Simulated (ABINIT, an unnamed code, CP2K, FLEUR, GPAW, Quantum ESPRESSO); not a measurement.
**GaCuGeSe4 (I-4, 7 atoms in the cell) computed with different codes at matched settings**

Self-consistent single point.

```yaml
crystal:
  lattice:
    - [-2.75320, 2.75320, 5.40529]
    - [2.75320, -2.75320, 5.40529]
    - [2.75320, 2.75320, -5.40529]
  atoms:
    - { symbol: Ga, position: [0.50000, 0.50000, 0.00000] }
    - { symbol: Cu, position: [0.25000, 0.75000, 0.50000] }
    - { symbol: Ge, position: [0.75000, 0.25000, 0.50000] }
    - { symbol: Se, position: [0.11400, 0.11832, 0.47142] }
    - { symbol: Se, position: [0.88168, 0.35310, 0.99568] }
    - { symbol: Se, position: [0.64690, 0.64258, 0.52858] }
    - { symbol: Se, position: [0.35742, 0.88600, 0.00432] }
```

All programs got the same cell, k-point mesh and kind of occupations (some realise fixed ones as a very narrow smearing) (in the unnamed code's words: kpoints.mp_grid.grid = 3 3 3; scf.occupations.method = fixed); potentials, basis and cutoffs are each program's usual ones.

```tsv
code	model	pressure (GPa)	largest force (eV/Å)	gap on the mesh (eV)	k-points	cutoff
ABINIT	PBEsol, PAW (JTH v2.0 PBE PAW, files made for PBE)	-0.70	0.190	0.796	6	60 Ry
CP2K	PBEsol, GPW, TZVP-MOLOPT-SR-GTH basis, GTH-PBE potentials (GTH_POTENTIALS)	0.94	0.421	0.794	14	grid 600 Ry
FLEUR	PBEsol, all-electron FLAPW (FLEUR), scalar-relativistic valence	–	–	0.786	6	Kmax 3.8 1/bohr
unnamed code	PBEsol, PAW files made with PBE	-0.83	0.178	0.795	6	30.9 Ry
Quantum ESPRESSO	PBEsol, PseudoDojo standard norm-conserving (PBESOL) pseudopotentials	-0.77	0.194	0.776	6	95 Ry
GPAW	PBEsol, GPAW PAW datasets PBEsol (made by gpaw-setup)	-0.41	0.207	0.814	6	800 eV
```

A dash marks a value that a program does not give, or that is left out as unsure.

Gaps are read on the mesh.

The spread over the programs that give each value: pressure within 1.77 GPa; largest force within 0.243 eV/Å; gap on the mesh within 0.038 eV.

The starting cell comes from a database of computed structures (which also holds hypothetical and non-ambient phases and stackings), without a prior relaxation at this level.

Problem. Why do the programs differ, and what cannot be compared?

Solution. Differences of this kind can come from the potentials, where these differ, and from what each basis and cutoff leave unconverged. The valence holds different numbers of electrons (ABINIT 70, CP2K 52, FLEUR 102, the unnamed code 110, Quantum ESPRESSO 110, GPAW 42). The zero of total energies and Fermi levels follows the potentials and each program's conventions, so they are not compared here. CP2K uses small atom-centred bases, whose incompleteness enters pressures, forces and empty levels differently from a plane-wave cutoff. FLEUR treats all electrons, but the usual bases taken here (sphere radii, linearisation, local orbitals, empty states) were not tested for convergence, so the values are no reference for the others. The unnamed code's pressure is given at a fixed set of plane waves, as the other plane-wave codes print theirs; with its correction for the finite basis it is -0.79 GPa. The programs reduce the same mesh by symmetry to different extents, which changes the work and not the result. In the pressure, CP2K (by 1.68) lies more than 1 GPa from the median of the plane-wave programs. In the largest force, CP2K (0.421 eV/Å) lies well above the plane-wave programs (0.178 to 0.207 eV/Å).

Left out of this page: Elk and SIESTA (unsound by tests on forces, stress, charge or solver warnings).

Keys are those of the unnamed code.
